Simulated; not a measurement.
This input is the reference run, MgSe in the rock salt structure (space group Fm-3m, No. 225), computed with plane-wave PAW DFT at the PBE level (420 eV), spin-orbit coupling left out:

Input:
```yaml
crystal:
  lattice:
    - [0, 2.7540214161, 2.7540214161]
    - [2.7540214161, 0, 2.7540214161]
    - [2.7540214161, 2.7540214161, 0]
  atoms:
    - { symbol: Mg, position: [0, 0, 0] }
    - { symbol: Se, position: [0.5, 0.5, 0.5] }
basis: { ecutwfc: 420, ecutrho_ratio: 4, xc_grid: 2, fft_grid_basis: typed }
kpoints: { mp_grid: { grid: [10, 10, 10] } }
hamiltonian:
  xc: pbe
  dispersion: none
  pseudopotentials: { kind: paw }
scf: { occupations: { method: fermi_dirac, width: 0.05 }, convergence: { dr2_threshold: 0.0000000002 } }
output: { forces: true, stress: true }
checkpoint: { write: state.ck, write_every: 1000 }
```

**Question.** Write the input for this change: compressive biaxial strain of 1.67 % in the plane normal to [111], as in epitaxy on a mismatched substrate; the out-of-plane cell vector and the atoms relax.

**Answer.** 
Input:
```yaml
crystal:
  lattice:
    - [3.8297317046, 0, 0]
    - [1.9148658523, 3.3166449459, 0]
    - [1.9148658523, -1.1055483153, 3.2066235965]
  atoms:
    - { symbol: Mg, position: [0, 0, 0] }
    - { symbol: Se, position: [0, 0.5, 0.5] }
basis: { ecutwfc: 420, ecutrho_ratio: 4, xc_grid: 2, fft_grid_basis: typed }
kpoints: { mp_grid: { grid: [10, 10, 10] } }
hamiltonian:
  xc: pbe
  dispersion: none
  pseudopotentials: { kind: paw }
scf: { occupations: { method: fermi_dirac, width: 0.05 } }
relax: { f_tol: 0.005, max_steps: 50, cell: { stress_tol: 0.01, fix: [a, b, gamma] } }
output: { forces: true, stress: true }
checkpoint: { write: state.ck, write_every: 1000 }
```
This is the input that was run; other choices of cell and start would serve too.

Whether these cells are dynamically stable was not tested.
